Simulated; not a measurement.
A periodic model of amorphous Hf₁₈O₃₆C: The frame is taken from the quench, at a set temperature of 300 K (mean kinetic temperature of the stretch 335 K), run with the CHGNet potential and a short-range wall. O atoms were pushed apart under 1.9 Å during the dynamics, to hinder bonds among them. The volume is set by the preparation, not predicted. It is a model cell: composition and starting density were chosen by hand, and all elements were melted together. Levels lie close to the Fermi energy in this frame, and no moments were tried. The stretch lasted under a few ps.

```
Hf18CO36
1.0
    8.91286     0.00000     0.00000
    0.00000     8.91286     0.00000
    0.00000     0.00000     8.91286
Hf O C
18 36 1
Direct
  0.49994   0.67135   0.42731
  0.18765   0.40937   0.50467
  0.96419   0.48329   0.83628
  0.10475   0.24057   0.13814
  0.30507   0.72877   0.77188
  0.51621   0.41314   0.69655
  0.26398   0.94729   0.37872
  0.73947   0.22938   0.00552
  0.79219   0.49313   0.29327
  0.83040   0.92573   0.24620
  0.48355   0.87845   0.09221
  0.44692   0.44559   0.05630
  0.33363   0.10831   0.78506
  0.82295   0.18844   0.62958
  0.97286   0.71729   0.53203
  0.17079   0.68194   0.15436
  0.87848   0.86594   0.89931
  0.58689   0.16900   0.36791
  0.91372   0.38523   0.08357
  0.50174   0.66665   0.66730
  0.27464   0.70483   0.36616
  0.87879   0.67405   0.75172
  0.58158   0.20578   0.61080
  0.11649   0.91602   0.81847
  0.25816   0.91290   0.15807
  0.38963   0.51851   0.85419
  0.76852   0.70827   0.41750
  0.78609   0.06805   0.83653
  0.19625   0.18875   0.94457
  0.00951   0.55569   0.35997
  0.00876   0.05565   0.63753
  0.40825   0.46143   0.48715
  0.58966   0.57885   0.23512
  0.16204   0.61647   0.62504
  0.50140   0.26616   0.91749
  0.96515   0.78956   0.09849
  0.99953   0.35431   0.66061
  0.11734   0.61899   0.92802
  0.09878   0.24306   0.36289
  0.49895   0.88137   0.34232
  0.01675   0.88444   0.38657
  0.63850   0.05577   0.16103
  0.75505   0.37094   0.47251
  0.62514   0.32974   0.18707
  0.74779   0.37507   0.81227
  0.42032   0.93238   0.88617
  0.38948   0.67884   0.06121
  0.31849   0.94562   0.60853
  0.24445   0.43505   0.15488
  0.77546   0.06168   0.44100
  0.30473   0.28240   0.65821
  0.37491   0.15129   0.33724
  0.92679   0.08402   0.11198
  0.70494   0.82516   0.03637
  0.02514   0.91788   0.68678
```

All values below come from PBE, scalar-relativistic without spin-orbit coupling (plane waves to 420 eV, PAW). Sampling: the zone centre alone; Fermi-Dirac width 0.02 eV; no spin polarisation. One k-point is coarse where levels lie close to the Fermi energy, as here: forces can move by some tenths of an eV/Å on a denser mesh.

Q: What static pressure (without the ions' kinetic part) does the frame have on this sampling and cutoff?

A: -1.43 GPa

Q: Predict the force on each atom.

A: 
| atom | Fx | Fy | Fz |
|---|---|---|---|
| Hf1 | 0.62 | 0.28 | 0.30 |
| Hf2 | -1.03 | -1.46 | -0.55 |
| Hf3 | -0.30 | 0.93 | -0.23 |
| Hf4 | -0.65 | 0.19 | 0.49 |
| Hf5 | -1.09 | 1.13 | 0.43 |
| Hf6 | -0.28 | -0.56 | -0.49 |
| Hf7 | -0.53 | 1.30 | 2.80 |
| Hf8 | -0.39 | -1.78 | -0.26 |
| Hf9 | 0.64 | 0.12 | 0.68 |
| Hf10 | 0.41 | -1.04 | 0.21 |
| Hf11 | 1.54 | 0.59 | 0.11 |
| Hf12 | -0.76 | 0.80 | 2.21 |
| Hf13 | -1.40 | -0.85 | -0.07 |
| Hf14 | 0.94 | 0.12 | 0.00 |
| Hf15 | -0.19 | 1.60 | 1.55 |
| Hf16 | -1.32 | 0.20 | -0.22 |
| Hf17 | 1.75 | -0.27 | -1.34 |
| Hf18 | -0.23 | 1.39 | 0.09 |
| O19 | 0.06 | 0.05 | -0.79 |
| O20 | 0.59 | 0.10 | -1.78 |
| O21 | 0.65 | -0.04 | -0.12 |
| O22 | -0.95 | -1.19 | 0.63 |
| O23 | -0.27 | -0.78 | 0.19 |
| O24 | 0.15 | -0.69 | 0.18 |
| O25 | -0.93 | -0.16 | -0.70 |
| O26 | -0.08 | -0.72 | -0.61 |
| O27 | -1.03 | -0.51 | -0.77 |
| O28 | -0.52 | 1.02 | 0.22 |
| O29 | 0.01 | 0.32 | 0.51 |
| O30 | 0.87 | -0.59 | -0.66 |
| O31 | 0.26 | 2.00 | -0.35 |
| O32 | 1.07 | 0.23 | -0.64 |
| O33 | -1.05 | 0.90 | 0.10 |
| O34 | 0.27 | -1.04 | 0.39 |
| O35 | 0.58 | -0.48 | -0.26 |
| O36 | 1.30 | -0.83 | 1.57 |
| O37 | 0.58 | 0.46 | -0.32 |
| O38 | 1.17 | -0.18 | 0.48 |
| O39 | 0.27 | 0.38 | 0.12 |
| O40 | 0.02 | 0.52 | -0.21 |
| O41 | 1.03 | 0.63 | -1.46 |
| O42 | -0.06 | 0.59 | 0.16 |
| O43 | -0.39 | 0.32 | -1.14 |
| O44 | 0.82 | -0.64 | -0.08 |
| O45 | 0.02 | 0.14 | 0.51 |
| O46 | 1.00 | -1.55 | 0.48 |
| O47 | -0.49 | -0.17 | 0.02 |
| O48 | 0.30 | -0.54 | -0.07 |
| O49 | 0.23 | 0.21 | -0.08 |
| O50 | -0.10 | -0.58 | -0.88 |
| O51 | -0.36 | 1.83 | -0.47 |
| O52 | -0.95 | -0.73 | -0.25 |
| O53 | -0.29 | 0.89 | -0.06 |
| O54 | -1.37 | -0.56 | 0.37 |
| C55 | -0.17 | -1.33 | 0.03 |
(forces in eV/Å)
